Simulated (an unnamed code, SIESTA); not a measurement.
A SIESTA input for a self-consistent single point of AlFe (P1, 2 atoms in the cell) (DFT, GGA PBE, numerical atomic orbitals DZP, PseudoDojo PBE standard norm-conserving potentials (rewritten from UPF to PSML)):

```
# files in the folder: Al.psml Fe.psml (PseudoDojo PBE standard)
SystemName  AlFe
SystemLabel alfe

NumberOfAtoms                2
NumberOfSpecies              2
%block ChemicalSpeciesLabel
  1 13 Al
  2 26 Fe
%endblock ChemicalSpeciesLabel
LatticeConstant              2.845510 Ang
%block LatticeVectors
     1.000000000    0.000000000    0.000000000
     0.000000000    1.000000000    0.000000000
     0.000000000    0.000000000    1.000000000
%endblock LatticeVectors
AtomicCoordinatesFormat      ScaledCartesian
%block AtomicCoordinatesAndAtomicSpecies
     0.002871000   -0.001952000    0.002562000  1
     0.497129000    0.501952000    0.497438000  2
%endblock AtomicCoordinatesAndAtomicSpecies

XC.functional                GGA
XC.authors                   PBE
PAO.BasisSize                DZP
PAO.EnergyShift              0.01 Ry
MeshCutoff                   300 Ry
%block kgrid.MonkhorstPack
    7   0   0  0.0
    0   7   0  0.0
    0   0   7  0.0
%endblock kgrid.MonkhorstPack
OccupationFunction           MP
OccupationMPOrder            0
ElectronicTemperature        136.0 meV
Spin                         polarized
%block DM.InitSpin
  1 +0.00
  2 +4.00
%endblock DM.InitSpin

MaxSCFIterations             150
SCF.Mixer.Method             Pulay
SCF.Mixer.Weight             0.1
SCF.Mixer.History            8
SCF.DM.Tolerance             1.0E-05
Diag.ParallelOverK           true
WriteForces                  true
Charge.Mulliken              end
```

Task: Give the unnamed-code input for the same structure, mesh, smearing and functional.

Result: One input that does it (others would too):

Unnamed-code input:
```yaml
# AlFe
crystal:
  lattice:
    - [2.845510, 0.000000, 0.000000]
    - [0.000000, 2.845510, 0.000000]
    - [0.000000, 0.000000, 2.845510]
  atoms:
    - { symbol: Al, position: [0.002871, -0.001952, 0.002562] }
    - { symbol: Fe, position: [0.497129, 0.501952, 0.497438], spin: 4.0 }
basis:
  ecutwfc: 30.9 Ry
kpoints:
  mp_grid: { grid: [7, 7, 7] }
hamiltonian:
  xc: pbe
  pseudopotentials: { paw: { folder: ./paw }, kind: paw }
magnetization:
  spin_polarized: true
scf:
  occupations: { method: gaussian, width: 0.01 Ry }
output:
  forces: true
  eigenvalues: true
  stress: true
```

Basis settings and potentials, where a program has them, do not carry over. This input uses DFT, PBE, plane waves, PAW files. The width in Ry is rounded to four decimals.

The starting cell comes from a database of computed structures (which also holds hypothetical and non-ambient phases and stackings), without a prior relaxation at this level. Its atoms were displaced at random from the sites of space group no. 221.
